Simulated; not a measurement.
Here is the system:

```yaml
crystal:
  lattice:
    - [2.98109, 0.00000, 0.00000]
    - [0.00000, 2.98109, 0.00000]
    - [0.00000, 0.00000, 19.21590]
  atoms:
    - { symbol: O, position: [0.25000, 0.75000, 0.39337] }
    - { symbol: Ni, position: [0.75000, 0.25000, 0.38995] }
    - { symbol: O, position: [0.75000, 0.25000, 0.50000] }
    - { symbol: Ni, position: [0.25000, 0.75000, 0.50000] }
    - { symbol: O, position: [0.25000, 0.75000, 0.60663] }
    - { symbol: Ni, position: [0.75000, 0.25000, 0.61005] }
```

Spin-polarised, with starting moments of sign O+ Ni+ O+ Ni+ O+ Ni+.

All numbers come from PBE/PAW, no SOC. k-mesh 16×16×1 (Γ-centred); smearing 0.05 eV (Fermi–Dirac). The cell is a slab with vacuum along z.

**Question.** Predict the band gap, largest site moment and layer's space group.

**Answer.** The band gap comes out as zero. The largest site moment is 1.3 μB. The layer's space group (with vacuum) is P4/mmm (No. 123).

Relaxations keep the symmetry of their start, so a distortion to a lower symmetry or another phase is not found. No Hubbard U is applied, and the spin state is the run's own (NiO ferromagnetic); such oxides and halides can in reality be antiferromagnetic insulators.
